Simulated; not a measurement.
For YN (model structure, started from the HgO type and relaxed to rock salt, Fm-3m, No. 225; run in a hexagonal cell of 6 atoms, with a given for the conventional cubic cell), LDA (PAW) gives:

- equilibrium lattice constant a = 4.820 Å
- bulk modulus = 182 GPa
- cohesive energy = 7.43 eV/atom
- band gap = 0.02 eV

Question: What does r²SCAN (plane waves, PAW) give for the same quantities?

Answer: 
- lattice constant a: 4.896 Å (grows by 1.6 %)
- bulk modulus: 170 GPa (falls by 6.6 %)
- cohesive energy: 6.41 eV/atom (falls by 1.02 eV/atom)
- band gap: 0.58 eV (goes up by 0.56 eV)

Changes are worked out from the printed values.

Unless a cell is named, each level is at its own relaxed cell (LDA 14.00, r²SCAN 14.67 Å³/atom).

Levels without +SOC have no spin–orbit coupling; where heavier elements are present it shifts gaps, mostly down, and can invert bands. Density-functional gaps are differences of (generalised) Kohn–Sham levels.

Caveats: the bulk modulus is −V dP/dV from two relaxed cells at ±2 % in volume (LDA, r²SCAN). The program's density-functional and Hartree–Fock values are scalar-relativistic unless marked +SOC, with PAW data made under PBE.

A model structure was made by putting elements into a prototype or built by hand; here it ended with the formula and space group of a phase in our tables.
